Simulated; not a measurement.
Starting geometry of a relaxation of a model of amorphous In9Ga9Zn9O39Al2, as a machine-learned potential (CHGNet) left it. It is a model cell: composition and starting density were chosen by hand, and all elements were melted together.

```yaml
crystal:
  lattice:
    - [9.47574, 0.00000, 0.00000]
    - [0.00000, 9.47574, 0.00000]
    - [0.00000, 0.00000, 9.47574]
  atoms:
    - { symbol: In, position: [0.42969, 0.19745, 0.21773] }
    - { symbol: In, position: [0.98107, 0.57336, 0.39814] }
    - { symbol: In, position: [0.66955, 0.41098, 0.42617] }
    - { symbol: In, position: [0.56033, 0.84372, 0.82650] }
    - { symbol: In, position: [0.81998, 0.51700, 0.75863] }
    - { symbol: In, position: [0.14568, 0.99699, 0.47115] }
    - { symbol: In, position: [0.41791, 0.52294, 0.20540] }
    - { symbol: In, position: [0.04869, 0.54765, 0.07460] }
    - { symbol: In, position: [0.71183, 0.72827, 0.23870] }
    - { symbol: Ga, position: [0.50451, 0.89564, 0.42643] }
    - { symbol: Ga, position: [0.96966, 0.20579, 0.90840] }
    - { symbol: Ga, position: [0.35925, 0.84748, 0.16290] }
    - { symbol: Ga, position: [0.48324, 0.14621, 0.62471] }
    - { symbol: Ga, position: [0.28952, 0.65020, 0.90460] }
    - { symbol: Ga, position: [0.47161, 0.61267, 0.62922] }
    - { symbol: Ga, position: [0.02942, 0.90628, 0.19016] }
    - { symbol: Ga, position: [0.97430, 0.25411, 0.55577] }
    - { symbol: Ga, position: [0.87038, 0.82360, 0.91958] }
    - { symbol: Zn, position: [0.29097, 0.36881, 0.52627] }
    - { symbol: Zn, position: [0.19976, 0.95398, 0.88062] }
    - { symbol: Zn, position: [0.69358, 0.05506, 0.05207] }
    - { symbol: Zn, position: [0.51415, 0.38666, 0.84246] }
    - { symbol: Zn, position: [0.25019, 0.29260, 0.96547] }
    - { symbol: Zn, position: [0.74139, 0.36791, 0.08972] }
    - { symbol: Zn, position: [0.76581, 0.11551, 0.70872] }
    - { symbol: Zn, position: [0.77490, 0.10106, 0.36301] }
    - { symbol: Zn, position: [0.83169, 0.82232, 0.54768] }
    - { symbol: O, position: [0.47094, 0.61938, 0.83430] }
    - { symbol: O, position: [0.83797, 0.05932, 0.90298] }
    - { symbol: O, position: [0.93071, 0.05776, 0.56684] }
    - { symbol: O, position: [0.57379, 0.05966, 0.77642] }
    - { symbol: O, position: [0.91092, 0.29507, 0.73428] }
    - { symbol: O, position: [0.50886, 0.79939, 0.60305] }
    - { symbol: O, position: [0.20282, 0.90054, 0.27575] }
    - { symbol: O, position: [0.05347, 0.78822, 0.51214] }
    - { symbol: O, position: [0.38957, 0.29956, 0.69798] }
    - { symbol: O, position: [0.18072, 0.48308, 0.90503] }
    - { symbol: O, position: [0.70702, 0.90491, 0.39511] }
    - { symbol: O, position: [0.47600, 0.72928, 0.29210] }
    - { symbol: O, position: [0.69817, 0.84605, 0.03536] }
    - { symbol: O, position: [0.89108, 0.33823, 0.39408] }
    - { symbol: O, position: [0.11823, 0.45662, 0.26804] }
    - { symbol: O, position: [0.65143, 0.50908, 0.21060] }
    - { symbol: O, position: [0.65442, 0.19415, 0.52337] }
    - { symbol: O, position: [0.14877, 0.14852, 0.85735] }
    - { symbol: O, position: [0.43214, 0.35975, 0.04607] }
    - { symbol: O, position: [0.62369, 0.49029, 0.63015] }
    - { symbol: O, position: [0.77712, 0.78553, 0.74648] }
    - { symbol: O, position: [0.43946, 0.36920, 0.37053] }
    - { symbol: O, position: [0.89157, 0.62329, 0.94176] }
    - { symbol: O, position: [0.94637, 0.72186, 0.21753] }
    - { symbol: O, position: [0.03770, 0.88761, 0.99858] }
    - { symbol: O, position: [0.28986, 0.57505, 0.56561] }
    - { symbol: O, position: [0.95735, 0.31536, 0.07860] }
    - { symbol: O, position: [0.47897, 0.98755, 0.23903] }
    - { symbol: O, position: [0.19388, 0.76573, 0.77735] }
    - { symbol: O, position: [0.14448, 0.23375, 0.45368] }
    - { symbol: O, position: [0.77471, 0.63131, 0.43834] }
    - { symbol: O, position: [0.37227, 0.03032, 0.50940] }
    - { symbol: O, position: [0.70711, 0.37710, 0.89336] }
    - { symbol: O, position: [0.96924, 0.07952, 0.26983] }
    - { symbol: O, position: [0.66845, 0.19504, 0.19303] }
    - { symbol: O, position: [0.21603, 0.20340, 0.16089] }
    - { symbol: O, position: [0.00544, 0.53700, 0.62281] }
    - { symbol: O, position: [0.27189, 0.66205, 0.10429] }
    - { symbol: O, position: [0.37835, 0.87984, 0.96529] }
    - { symbol: Al, position: [0.06010, 0.26227, 0.25265] }
    - { symbol: Al, position: [0.13877, 0.66858, 0.63261] }
```

All values below come from PBE, scalar-relativistic without spin-orbit coupling (plane waves to 420 eV, PAW). Sampling: the zone centre alone; Fermi-Dirac width 0.02 eV; no spin polarisation. The cell may change its volume and shape.

Neighbours within In-In 3.12 Å, In-Ga 2.90 Å, In-Zn 2.90 Å, In-O 2.88 Å, In-Al 2.89 Å, Ga-Ga 2.68 Å, Ga-Zn 2.68 Å, Ga-O 2.28 Å, Ga-Al 2.67 Å, Zn-Zn 2.68 Å, Zn-O 2.44 Å, Zn-Al 2.67 Å, O-O 1.58 Å, O-Al 2.24 Å, Al-Al 2.66 Å count as bonded. Two cations that share two anions don't count as bonded, nor two that share one unless they lie closer than In-In 3.04 Å, In-Ga 2.82 Å, In-Zn 2.82 Å, In-Al 2.81 Å, Ga-Ga 2.61 Å, Ga-Zn 2.61 Å, Ga-Al 2.60 Å, Zn-Zn 2.61 Å, Zn-Al 2.60 Å, Al-Al 2.59 Å.

Task: What does the relaxation do?

Result: The energy falls by 10 meV/atom in 27 steps, and the largest force component goes from 0.33 to 0.015 eV/Å. Self-consistency was reached. The volume changes by +2.5 %, to 872.4 Å³ (the energy change holds a step of up to some meV/atom where a fresh plane-wave basis is taken at the new cell). Stress components of up to 0.0 GPa stay. Mean coordination at one set of cut-offs (metal atoms count anions alone where O, N, F or Cl are present): In 5.78 to 5.89, Ga 4.33 to 4.22, Zn 4.11 to 4.22, O 3.54 to 3.56, Al 5.00 to 5.00.

Task: Which 12 atoms move most, and how (Å, apart from the cell's own change and a common shift)?

Result: 
```json
[
 {"atom": "Zn25", "dx": "-0.45", "dy": "0.67", "dz": "0.56"},
 {"atom": "O55", "dx": "0.11", "dy": "0.16", "dz": "-0.68"},
 {"atom": "Zn27", "dx": "0.25", "dy": "0.51", "dz": "0.23"},
 {"atom": "O30", "dx": "0.49", "dy": "-0.17", "dz": "0.18"},
 {"atom": "O29", "dx": "-0.29", "dy": "0.22", "dz": "0.24"},
 {"atom": "O59", "dx": "0.22", "dy": "0.05", "dz": "-0.36"},
 {"atom": "O41", "dx": "0.01", "dy": "-0.34", "dz": "0.08"},
 {"atom": "Zn21", "dx": "-0.19", "dy": "-0.09", "dz": "0.25"},
 {"atom": "O62", "dx": "-0.02", "dy": "0.16", "dz": "0.24"},
 {"atom": "O58", "dx": "-0.04", "dy": "-0.21", "dz": "-0.19"},
 {"atom": "Ga10", "dx": "0.20", "dy": "-0.12", "dz": "0.13"},
 {"atom": "O66", "dx": "-0.08", "dy": "-0.18", "dz": "-0.16"}
]
```
